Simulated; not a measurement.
By hand: formation energy of GaSb (NiAs type, P6₃/mmc) from the elements

Consider the formation energy of GaSb (NiAs type, P6₃/mmc) from the elements. Reaction: Ga (Cmce) + Sb (R-3m) → GaSb (NiAs type). Negative: the products are lower in energy. The value is per atom of the solid.

GaSb (NiAs type, P6₃/mmc), 4 atoms in the cell; this is a structure built by hand that this text hasn't matched to a measured one. Conventional cell: a = b = 3.8765 Å, c = 7.1723 Å, α = β = 90.00°, γ = 120.00°.

Method: PAW, neutral cells at 0 K with nuclei at rest, on structures from PBE+D3(BJ). The program runs with its default PAW set. The runs are scalar-relativistic, without spin-orbit coupling.

Total energies of the cells in eV, at zero smearing width. They compare only within one column; the weights balance every element.

| cell | atoms | weight | PBE+D3(BJ) |
|---|---|---|---|
| GaSb (NiAs type) | 4 | +2 | -20536.38211 |
| Ga (Cmce) | 4 | −1 | -15133.25202 |
| Sb (R-3m) | 2 | −2 | -12969.90801 |

PBE+D3(BJ): 2 × (-20536.38211) − (-15133.25202) − 2 × (-12969.90801) = 0.304 eV; dividing by 8 atoms gives 0.04 eV/atom.

What follows from the PBE+D3(BJ) value: A formula unit of GaSb has 2 atoms, so it forms with 0.0380 × 2 = 0.076 eV, or 7.3 kJ/mol at 96.485 kJ/mol per eV.
